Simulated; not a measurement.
# A computed series for RbBr: response to strain

Base system: RbBr in the rock salt structure (space group Fm-3m, No. 225; a = 7.018 Å). Axes: x, y, z lie along the cube axes.

Strains are applied to the cell and any free atomic positions relax.

Method: PBE, PAW, cutoff 420 eV, no spin-orbit coupling.

Notes on the quantities. energy relative to the base: free energy F.

```json
[
 {"uniaxial strain ε_zz (%)": "0", "energy relative to the base (meV/atom)": "0.0"},
 {"uniaxial strain ε_zz (%)": "0.5", "energy relative to the base (meV/atom)": "0.1"},
 {"uniaxial strain ε_zz (%)": "1", "energy relative to the base (meV/atom)": "0.3"},
 {"uniaxial strain ε_zz (%)": "1.5", "energy relative to the base (meV/atom)": "0.8"},
 {"uniaxial strain ε_zz (%)": "2", "energy relative to the base (meV/atom)": "1.3"},
 {"uniaxial strain ε_zz (%)": "2.5", "energy relative to the base (meV/atom)": "?"},
 {"uniaxial strain ε_zz (%)": "3", "energy relative to the base (meV/atom)": "2.8"}
]
```

Fit ΔE = Aε² + Bε³ (ε in %) to the rows shown and predict the withheld row.

Least squares on the printed values gives A = 0.363 and B = -0.017 meV/atom (largest residual 0.0 meV/atom); this predicts 2.0 meV/atom, and the run gives 2.0 meV/atom, in agreement.

No phonon test of stability was made.
